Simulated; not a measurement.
## Convergence series on Ge₃N₄ (P6_3/m, 14 atoms in the cell)

```xyz
14
Lattice="7.8902 0.0000 0.0000 -3.9451 6.8331 0.0000 0.0000 0.0000 3.0148" Properties=species:S:1:pos:R:3 pbc="T T T"
Ge    -1.6498     5.2519     0.7537
Ge     0.2217     2.7783     0.7537
Ge     1.4281     5.6359     0.7537
Ge     5.5949     1.5812     2.2611
Ge     3.7234     4.0548     2.2611
Ge     2.5170     1.1972     2.2611
N      2.4799     0.2118     0.7537
N      6.4668     2.0417     0.7537
N      2.8886     4.5796     0.7537
N      1.4652     6.6213     2.2611
N     -2.5217     4.7914     2.2611
N      1.0565     2.2536     2.2611
N      0.0000     4.5554     0.7537
N      3.9451     2.2777     2.2611
```

Method of the run: PBE (plane waves, PAW).

The starting cell was generated: these elements placed on a structure prototype, without a prior relaxation; it need not be a known phase or ordering of this composition. Its lattice was rescaled by a random factor within 2.5 % of one. In the base run, with a pressure of about 21 GPa the cell is away from its equilibrium volume at this level. The program's pressure includes its estimate of the finite-basis (Pulay) stress.

Held fixed: kpoints.mp_grid.grid = 4 4 7; hamiltonian.xc = pbe; hamiltonian.pseudopotentials = {kind: paw} (the program's default PAW files); scf.occupations.method = fermi_dirac; scf.occupations.width = 0.05 eV.

ΔF is the free energy per atom less that of the last row (840 eV).

The first pressure column holds the program's estimate of the finite-basis (Pulay) stress, which hides part of the cutoff error; the other is without it.

| basis.ecutwfc | ΔF (meV/atom) | pressure (GPa) | largest force (eV/Å) | gap on the mesh (eV) | pressure at a fixed set of plane waves (GPa) | plane waves | iterations |
|---|---|---|---|---|---|---|---|
| 170 eV | 14046.9 | 17.16 | 0.399 | 1.032 | -633.77 | 805 | 9 |
| 210 eV | 4197.9 | 25.09 | 0.557 | 2.338 | -224.67 | 1111 | 8 |
| 250 eV | 1197.2 | 26.93 | 0.450 | 2.679 | -63.19 | 1453 | 9 |
| 295 eV | 260.8 | 23.88 | 0.430 | 2.870 | -0.67 | 1869 | 8 |
| 335 eV | 64.5 | 21.83 | 0.408 | 2.932 | 15.04 | 2295 | 8 |
| 380 eV | 14.5 | 21.42 | 0.404 | 2.943 | 19.80 | 2745 | 7 |
| 420 eV | 4.4 | 21.41 | 0.403 | 2.947 | 20.95 | 3149 | 8 |
| 485 eV | 1.31 | 21.42 | 0.403 | 2.950 | 21.37 | 3965 | 8 |
| 545 eV | 0.99 | 21.41 | 0.403 | 2.950 | 21.39 | 4703 | 8 |
| 630 eV | 0.72 | 21.40 | 0.403 | 2.950 | 21.39 | 5887 | 8 |
| 735 eV | 0.41 | 21.39 | 0.403 | 2.950 | 21.37 | 7363 | 8 |
| 840 eV | 0.00 | 21.37 | 0.403 | 2.950 | 21.33 | 8925 | 8 |

Gap on the mesh within 0.02 eV of the last row: from basis.ecutwfc = 335 eV on; the one before it is off by 0.079 eV. The value it settles on is 2.950 eV at this level of theory and with the other settings as held.

Largest force within 0.01 eV/Å of the last row: from basis.ecutwfc = 335 eV on; the one before it is off by 0.028 eV/Å. The value it settles on is 0.403 eV/Å at this level of theory and with the other settings as held.

The gap is read on the k-point mesh of the run and can differ from the gap over the whole zone at this level.

Keys are those of the program.
